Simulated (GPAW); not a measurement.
**GPAW run on WS2 (P1, 6 atoms in the cell): self-consistent single point**

Method: PBE, GPAW PAW datasets PBE (gpaw-data 1.0.1) (plane waves; GPAW).

Input as run:

```python
from ase import Atoms
from ase.units import GPa
from gpaw import GPAW, PW, FermiDirac

atoms = Atoms(['W', 'W', 'S', 'S', 'S', 'S'],
              cell=[[3.184220, 0.000000, 0.000000],
                    [-1.592110, 2.757615, 0.000000],
                    [0.000000, 0.000000, 12.978280]],
              scaled_positions=[[0.331454, 0.662972, 0.248841],
                                [0.669291, 0.338833, 0.750591],
                                [0.336107, 0.667834, 0.631871],
                                [0.670549, 0.337554, 0.369290],
                                [0.664389, 0.329188, 0.128963],
                                [0.328210, 0.663619, 0.870444]],
              pbc=True)

calc = GPAW(mode=PW(550),
            xc='PBE',
            kpts={'size': (6, 6, 2), 'gamma': True},
            occupations=FermiDirac(0.0),
            nbands=-6,
            convergence={'bands': -4},
            symmetry={'symmorphic': False, 'tolerance': 0.0005},
            maxiter=120,
            txt='-')

atoms.calc = calc

energy = atoms.get_potential_energy()
print('Energy (eV):', round(energy, 6))
forces = atoms.get_forces()
print('Forces (eV/Ang):')
print(forces.round(5))
stress = atoms.get_stress()
print('Stress (GPa, Voigt):', (stress / GPa).round(4))
```

Output (repeated stretches shortened):

```
Input parameters:
  convergence: {bands: -4}
  kpts: {gamma: True,
         size: (6, 6, 2)}
  maxiter: 120
  mode: {ecut: 550.0,
         name: pw}
  nbands: -6
  occupations: {fixmagmom: False,
                name: fermi-dirac,
                width: 0.0}
  symmetry: {symmorphic: False,
             tolerance: 0.0005}
  xc: PBE

species:
  W:
    name: Tungsten
    Z: 74.0
    valence: 14
    core: 60
    charge: 0.0
    file: W.PBE.gz

    # Using partial waves for W as LCAO basis

  S:
    name: Sulfur
    Z: 16.0
    valence: 6
    core: 10
    charge: 0.0
    file: S.PBE.gz

    # Using partial waves for S as LCAO basis

Reference energy: -920973.822900  # eV

Spin-paired calculation

Convergence criteria:
 Maximum [total energy] change in last 3 cyles: 0.0005 eV / valence electron
 Maximum integral of absolute [dens]ity change: 0.0001 electrons / valence electron
 Maximum integral of absolute [eigenst]ate change: 4e-08 eV^2 / valence electron
 Maximum number of scf [iter]ations: 120

Symmetries present (total): 1
Symmetries with fractional translations: 0
72 k-points: 6 x 6 x 2 Monkhorst-Pack grid + [1/12,1/12,1/4]
40 k-points in the irreducible part of the Brillouin zone
       k-points in crystal coordinates                weights
   0:     0.00000000    0.00000000    0.00000000          1/72
   1:     0.00000000    0.00000000    0.50000000          1/72
   2:     0.00000000    0.16666667    0.00000000          2/72
   [... 7 lines left out ...]
          ...
  39:     0.50000000    0.50000000    0.50000000          1/72

Wave functions: Plane wave expansion
  Cutoff energy: 550.000 eV
  Number of coefficients (min, max): 3254, 3384
  Pulay-stress correction: 0.000000 eV/Ang^3 (de/decut=0.000000)

Occupation numbers: # Zero width

Eigensolver

Densities:
  Coarse grid: 18*18*72 grid
  Fine grid: 36*36*144 grid
  Total Charge: 0.000000

Density mixing:
  Method: separate
  Backend: pulay
  Linear mixing parameter: 0.05
  old densities: 5
  Damping of long wavelength oscillations: 50

Hamiltonian:
  XC and Coulomb potentials evaluated on a 36*36*144 grid
  External potential:
    NoExternalPotential

XC parameters: PBE with 2 nearest neighbor stencil

Number of atoms: 6
Number of atomic orbitals: 42
Number of bands in calculation: 32
Number of valence electrons: 52
Bands to converge: 28

Density initialized from atomic densities
  32 bands from LCAO basis set

Atomic positions and initial magnetic moments

Positions:
   0 W     -0.000102    1.828222    3.229528    ( 0.0000,  0.0000,  0.0000)
   1 W      1.591710    0.934371    9.741380    ( 0.0000,  0.0000,  0.0000)
   2 S      0.006973    1.841629    8.200599    ( 0.0000,  0.0000,  0.0000)
   3 S      1.597752    0.930844    4.792749    ( 0.0000,  0.0000,  0.0000)
   4 S      1.591457    0.907774    1.673718    ( 0.0000,  0.0000,  0.0000)
   5 S     -0.011462    1.830006   11.296866    ( 0.0000,  0.0000,  0.0000)

Unit cell:
           periodic     x           y           z      points  spacing
  1. axis:    yes    3.184220    0.000000    0.000000    18     0.1532
  2. axis:    yes   -1.592110    2.757615    0.000000    18     0.1532
  3. axis:    yes    0.000000    0.000000   12.978280    72     0.1803

  Lengths:   3.184220   3.184220  12.978280
  Angles:   90.000000  90.000000 120.000004

Effective grid spacing dv^(1/3) = 0.1697

     iter     time        total  log10-change:
                         energy   eigst   dens
iter:   1 --:--:--   -44.999134   +0.35
iter:   2 --:--:--   -45.048700   -0.73  -1.22
iter:   3 --:--:--   -44.723273   -1.55  -1.24
iter:   4 --:--:--   -44.500317   -1.26  -1.33
iter:   5 --:--:--   -44.606937   -1.52  -1.59
iter:   6 --:--:--   -44.575868   -2.06  -1.82
iter:   7 --:--:--   -44.474804   -1.85  -1.83
iter:   8 --:--:--   -44.470906   -3.35  -2.56
iter:   9 --:--:--   -44.470361c  -4.29  -2.71
iter:  10 --:--:--   -44.470496c  -4.37  -2.90
iter:  11 --:--:--   -44.470423c  -4.62  -3.18
iter:  12 --:--:--   -44.470379c  -5.54  -3.40
iter:  13 --:--:--   -44.470346c  -4.85  -3.49
iter:  14 --:--:--   -44.470341c  -5.87  -3.72
iter:  15 --:--:--   -44.470341c  -6.06  -3.87
iter:  16 --:--:--   -44.470337c  -5.80  -3.93
iter:  17 --:--:--   -44.470335c  -6.56  -4.06c
iter:  18 --:--:--   -44.470336c  -6.38  -4.14c
iter:  19 --:--:--   -44.470336c  -6.67  -4.25c
iter:  20 --:--:--   -44.470335c  -6.97  -4.41c
iter:  21 --:--:--   -44.470335c  -6.82  -4.48c
iter:  22 --:--:--   -44.470335c  -6.82  -4.60c
iter:  23 --:--:--   -44.470335c  -7.45c -4.71c

Converged after 23 iterations.

Dipole moment: (0.000516, 0.007891, -0.009865) |e|*Ang

Energy contributions relative to reference atoms: (reference = -920973.822900)

Kinetic:        +34.744333
Potential:      -38.680300
External:        +0.000000
XC:             -40.855659
Entropy (-ST):   +0.000000
Local:           +0.321290
SIC:             +0.000000
--------------------------
Free energy:    -44.470335
Extrapolated:   -44.470335

Showing only first 2 kpts
 Kpt  Band  Eigenvalues  Occupancy
  0    24      6.90853    2.00000
  0    25      7.81797    2.00000
  0    26     10.04435    0.00000
  0    27     10.09249    0.00000

  1    24      7.50701    2.00000
  1    25      7.53889    2.00000
  1    26     10.04334    0.00000
  1    27     10.09137    0.00000

Fermi level: 8.41119

Gap: 1.186 eV
Transition (v -> c):
  (s=0, k=0, n=25, [0.00, 0.00, 0.00]) -> (s=0, k=28, n=26, [0.33, 0.33, 0.00])
Direct/indirect transitions are different
Direct gap: 1.696 eV
Transition at: (s=0, k=28, n=25, [0.33, 0.33, 0.00])
Energy (eV): -44.470335

Forces in eV/Ang:
  0 W     0.05644    0.21657    0.11598
  1 W    -0.03917   -0.38856    0.23690
  2 S    -0.07854    0.13847   -0.59933
  3 S    -0.06068   -0.22118    0.18547
  4 S     0.00394    0.00582   -0.29333
  5 S     0.11804    0.24901    0.35242

Stress tensor:
    -0.011739    -0.000256    -0.001757
    -0.000256    -0.008069     0.001556
    -0.001757     0.001556    -0.025291
Stress (GPa, Voigt): [-1.8808 -1.2929 -4.0521  0.2492 -0.2815 -0.0409]
```

The run converged in 23 iterations. GPAW prints stress with tension positive.

The starting cell comes from a database of computed structures (which also holds hypothetical and non-ambient phases and stackings), without a prior relaxation at this level. Its atoms were displaced at random from the sites of space group no. 194. Spin-orbit coupling is off.

Cost on one core of a shared machine: roughly 3 min.
